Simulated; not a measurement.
Base system: RhSi (space group Pnma, No. 62; a cell from a computed database, its experimental status unchecked).

```xyz
8
Lattice="5.5827 0.0000 0.0000 0.0000 3.1058 0.0000 0.0000 0.0000 6.4203" Properties=species:S:1:pos:R:3 pbc="T T T"
Si     1.0309     0.7765     2.8472
Si     4.5517     2.3294     3.5731
Si     1.7604     2.3294     6.0574
Si     3.8223     0.7765     0.3629
Rh     0.0140     0.7765     5.1199
Rh     5.5686     2.3294     1.3004
Rh     2.7773     2.3294     1.9097
Rh     2.8053     0.7765     4.5106
```

Cartesian axes are those of the cell as printed.

All numbers come from PBE, spin-orbit coupling left out.

Modification: an isotropic linear strain of −3.00 %; the atoms relax in the strained cell.

### Question
Predict the stress tensor and what it implies for the stiffness.

### Answer
Stress of the strained cell less that of the base (GPa, compression positive):
```
   25.1     0.0     0.0
    0.0    19.2     0.0
    0.0     0.0    24.8
```

Then B = −ΔP/(ΔV/V₀) with ΔV/V₀ = -0.0873 gives secant stiffness values (nonlinear terms included at this strain): B (at held cell shape, above the free-shape value) ≈ 264 GPa.

As a check, the harmonic strain energy −½ V₀ Δσ:ε is 90 meV/atom; the computed energy rise is 80 meV/atom.

Stability against distortions was not tested. All final runs are without spin polarisation.
